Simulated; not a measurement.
# Input and output of a self-consistent single point for Li₃N (P1, 4 atoms in the cell) (unnamed code)

Level of theory: HSE06, PAW files made with PBE (plane waves; the unnamed code).

The input file:

Unnamed-code input:
```yaml
# Li3N
crystal:
  lattice:
    - [3.609730, 0.000000, 0.000000]
    - [-1.804865, 3.126118, 0.000000]
    - [0.000000, 0.000000, 3.854640]
  atoms:
    - { symbol: Li, position_ang: [-0.037332, -0.012661, 1.916180] }
    - { symbol: Li, position_ang: [-0.020301, 2.107466, 0.023691] }
    - { symbol: Li, position_ang: [1.844503, 1.093872, 0.023729] }
    - { symbol: N, position_ang: [0.017998, -0.062560, -0.036276] }
basis:
  ecutwfc: 420.0
kpoints:
  mp_grid: { grid: [5, 5, 4] }
hamiltonian:
  xc: hse06
  pseudopotentials: { paw: { folder: ./paw }, kind: paw }
scf:
  occupations: { method: fermi_dirac, width: 0.01 }
output:
  forces: true
  eigenvalues: true
  stress: true
```

The program printed (abridged):

```
WARN output.stress: scf.convergence.dr2_threshold = 1e-7 eV (the SCF's general default) is looser than the 4e-10 eV advised for a printed stress (1e-10 eV for …
WARN output.stress: scf.exx.energy_threshold = 1e-6 eV is looser than the 4e-8 eV advised for a stress under a hybrid functional (1e-8 eV for each atom of the …
WARN dft: RAYON_NUM_THREADS=1 ignored (pool sized by the plan → 1); use --threads N
Pseudopotentials: kind: paw
Pseudopotential: Li, paw, valence charge 3
Pseudopotential: N, paw, valence charge 5
Crystal: 4 atoms, lattice volume = 43.497 Å³
Basis set: ecut = 420 eV, 841 PW (Γ), exchange–correlation on 50×50×54 points (8 copies of the dense FFT grid, shifted against one another)
Bands: 11, of which v1, the nominal top of the filled ones, is band 7 counted from 1 (6 counted from 0)
Symmetry: 1 space group operations
Space group: P1 (ITA 1), of the structure as read, at distance tolerance 3.5e-5 Å
k-points: 51 of 100 (time reversal used)
PAW frozen core: N, regenerated for the run's functional, and the local potential with it
Initial density: superposition of atomic densities (chi_scale 0.1, normalization cell, long waves kept (reshape's long-wave potential 0.02 eV rms))
Initial wavefunctions: pseudopotential atomic-orbital guess
Eigensolver: davidson
Functional: x = pbe(κ = 0.804, μ = 0.2195149727645171), c = pbe(β = 0.06672455060314922), warm-up for x = pbe(κ = 0.804, μ = 0.2195149727645171) + 0.25 (exact − pbe) at short range (hse, ω = 0.20786987370883472 Å⁻¹), c = pbe(β = [...]
   [... inner SCF lines left out ...]
SCF 1 stopped early in 5 iterations: F = -999.532278 eV  dr2 = 2.55e-6
Functional: x = pbe(κ = 0.804, μ = 0.2195149727645171) + 0.25 (exact − pbe) at short range (hse, ω = 0.20786987370883472 Å⁻¹), c = pbe(β = 0.06672455060314922); HSE06 as pw.x's `hse` composes it (authors' and Libxc's form: `xc: wpbeh`)
Exchange kernel: α = 0.2500, screened, ω = 0.2079 Å⁻¹, Wigner–Seitz truncation, v(0) = 1037.4757 eV·Å³, q-mesh 5×5×4, nearest image of the exchange supercell L = 15.42 Å, pair-density grid 18×18×18, without the augmentation charges, whose exchange [...]
SCF 2 stopped early in 6 iterations: F = -999.505487 eV  dr2 = 5.53e-7
hybrid outer 1: dexx = +5.821e-3 eV, tail = 6.15e-6 eV
Exchange kernel: α = 0.2500, screened, ω = 0.2079 Å⁻¹, Wigner–Seitz truncation, v(0) = 1037.4757 eV·Å³, q-mesh 5×5×4, nearest image of the exchange supercell L = 15.42 Å, pair-density grid 18×18×18, without the augmentation charges, whose exchange [...]
SCF 3 converged in 4 iterations: F = -999.505515 eV  dr2 = 1.76e-10
hybrid outer 2: dexx = +7.224e-8 eV, tail = 1.69e-9 eV, Δε = 1.54e-3 eV (about 2.90e-5 eV left of the loop's levels), ΔF = 1.06e-3 eV/Å (tail 1.49e-4)
hybrid SCF converged: 2 outer / 10 inner (+5 warm-up), last move |dexx| = 7.22e-8 eV, tail = 1.69e-9 eV
Stability not checked (fock_operator)
Free energy (F): -999.505515 eV
Frozen-core exchange: fock
Harris-Foulkes:  -999.505515 eV  (|F-HF|=3.59e-11)
Internal energy: -999.505515 eV  (E = F + TS)
E sigma→0 (E₀):  -999.505515 eV
Fermi energy:    2.773197 eV
--- Per-component energies (eV) ---
  E_band       = -291.619288
  E_kinetic    = 179.387817
  E_local      = -665.785174  (includes V_loc(G=0)·N_el)
  E_nonlocal   = -23.645472
  E_hartree    = 217.273929
  E_xc         = -71.256003
  E_vxc        = -89.909171  (∫ρ·V_xc dr)
  E_exx        = -47.604722  (= α·E_x^exact, valence–valence)
  E_paw        = -168.583175  (= ΣΔE_a)
  E_vpaw       = -31.007215  (= ΣTr[D̂ρ^β])
  E_aug_tail   = 0.001602  (compensation charges beyond the density's cutoff)
  E_ewald      = -419.272174
  E_core_change = -0.022147  (= ΣΔE_core)
  E_smearing   = -0.000000  (= −TS)
  E_closure    = 0.000002  (closes the sum)
  Σ components = -999.505515   (vs F -999.505515, Δ=-1.14e-13)
--- Forces (eV/Å), atoms counted from 1 ---
  atom   1  Li     0.10531482     0.01984253    -0.05445764
  atom   2  Li     0.32693834    -0.06324750    -0.19853114
  atom   3  Li    -0.30416072    -0.44731849    -0.19744269
  atom   4  N     -0.12809071     0.49074113     0.45041135
  max |Σ_I F_I| component: 2.01e-5 eV/Å
--- Stress (GPa, compression-positive) ---
        0.114988       0.957034       0.102113
        0.957032      -0.268692      -0.140010
        0.102116      -0.140007      -0.713854
  P = ⅓ Tr σ = -0.2892 GPa (-2.892 kbar)
  The stress holds the Pulay correction. Without it, at fixed plane waves, as pw.x and ABINIT print it: P = -0.3841 GPa
--- Band table (eV; the first three rows and the last of 51) ---
  k-point 0: bands = ["-45.6434", "-45.2712", "-45.2291", "-11.0587", "0.0571", "1.4018", "1.5867", "3.7354", "10.3185", "10.6046", "11.6913"]
  k-point 1: bands = ["-45.6413", "-45.2711", "-45.2306", "-11.0846", "-0.6747", "1.5095", "1.6966", "5.2687", "10.6484", "10.9705", "11.0108"]
  k-point 2: bands = ["-45.6392", "-45.2711", "-45.2322", "-11.1105", "-1.1698", "1.6222", "1.8110", "6.9817", "9.8701", "11.2122", "11.5228"]
  k-point 50: bands = ["-45.5521", "-45.3565", "-45.2302", "-11.0048", "-0.1602", "0.5661", "0.7413", "5.6766", "8.8145", "10.4003", "12.8822"]
```

The run converged, with 15 iterations in all over 3 SCF loops.

The starting cell comes from a database of computed structures (which also holds hypothetical and non-ambient phases and stackings), without a prior relaxation at this level. Its atoms were displaced at random from the sites of space group no. 191. The unnamed code's pressure includes its estimate of the finite-basis (Pulay) stress.

Cost on one core of a shared machine: roughly 80 s.
